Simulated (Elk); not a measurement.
Input and output of a self-consistent single point for Ti₃In (Fm-3m, 4 atoms in the cell) (Elk).

Level of theory: LDA (PW92), all-electron FP-LAPW, Elk's shipped species files, APW+lo basis with extra local orbitals (Elk).

```
Ti3In
1.0
    0.00000     3.32106     3.32106
    3.32106     0.00000     3.32106
    3.32106     3.32106     0.00000
Ti In
3 1
Cartesian
  4.98159   4.98159   4.98159
  1.66053   1.66053   1.66053
  0.00000   0.00000   0.00000
  3.32106   3.32106   3.32106
```
Moments meant for the start (each program seeds them in its own way; μB, in the order of the atoms Ti Ti Ti In): 0.0 0.0 1.0 0.0.

Reference input (self-consistent single point, DFT, PBEsol, all-electron FP-LAPW, Elk's shipped species files, APW+lo basis with extra local orbitals): xctype = 22; spinpol = true; rgkmax = 7.5; stype = 3; swidth = 0.00367493 Ha; ngridk = 8 8 8; reducebf = 0.8; gmaxvr = 14 1/bohr; nxlo = 2; lorbcnd = true; lmaxi = 2; nempty = 10 per atom. This run's input differs from it in these lines:

```diff
@@ -4,3 +4,3 @@
 xctype
-  22
+  3
```

Output, abridged:

```
│ Self-consistent loop started │
│ Loop number : 1 │
 total energy                :     -8429.73353790
 total moment                :    1.666940971
│ Loop number : 2 │
 total energy                :     -8429.97790806
 total moment                :    1.662541547
RMS change in Kohn-Sham potential (target) :   0.1537099322     (  0.1000000000E-05)
Absolute change in total energy (target)   :   0.2443701549     (  0.1000000000E-03)
│ Loop number : 3 │
 total energy                :     -8430.18709321
 total moment                :    1.662907442
RMS change in Kohn-Sham potential (target) :   0.1560542724     (  0.1000000000E-05)
   [... lines left out ...]
│ Loop number : 30 │
 total energy                :     -8434.12420685
 total moment                :   0.8266081868
RMS change in Kohn-Sham potential (target) :   0.1065508665E-05 (  0.1000000000E-05)
Absolute change in total energy (target)   :   0.3988090975E-04 (  0.1000000000E-03)
│ Loop number : 31 │
 total energy                :     -8434.12420815
 total moment                :   0.8270019626
RMS change in Kohn-Sham potential (target) :   0.5814520845E-06 (  0.1000000000E-05)
Absolute change in total energy (target)   :   0.8667468137E-05 (  0.1000000000E-03)
Convergence targets achieved

│ Loop number : 32 │

Energies :
 Fermi                       :     0.276051158565
 xc effective B-field        :    -0.450343712771E-02
 external B-field            :      0.00000000000
 total energy                :     -8434.12420104
 (external B-field energy excluded from total)

Density of states at Fermi energy :    188.5341833
 (states/Hartree/unit cell)

Estimated indirect band gap :   0.4305434881E-03
 from k-point      8 to k-point     14
Estimated direct band gap   :   0.2644100807E-02
 at k-point     17

Charges :
 core                        :    60.00000000
 valence                     :    55.00000000
 interstitial                :    6.345948712
 muffin-tins (core leakage)
  species :    1 (Ti)
   atom    1                 :    20.31797540     (  0.6134612818E-09)
   [... lines left out ...]

Moments :
 interstitial                :   0.2044928266
 muffin-tins
  species :    1 (Ti)
   atom    1                 :   0.1038629231
   atom    2                 :   0.1038629231
   atom    3                 :   0.4200786964
  species :    2 (In)
   atom    1                 :  -0.6617481752E-02
 total in muffin-tins        :   0.6211870609
 total moment                :   0.8256798874

│ Self-consistent loop stopped │
```

The run converged in 32 iterations. The count includes the last loop, which Elk runs after its targets are met. Against the reference run the size of the net moment goes from 0.00 to 0.21 μB/atom. Each functional was run from one magnetic start only, and either run may have settled in a state that isn't its lowest, so this change needn't be the functional's own effect.

The starting cell comes from a database of computed structures (which also holds hypothetical and non-ambient phases and stackings), without a prior relaxation at this level. All three Ti atoms carry moments here, parallel to each other and unequal in size; antiparallel orders among them weren't tried. Values depend on the basis (sphere radii, cutoffs, local orbitals), which need not be converged. The log's line on a gap gives a spacing of levels on this mesh, which the program prints for metals too.

Cost on one core of a shared machine: roughly 2 min.
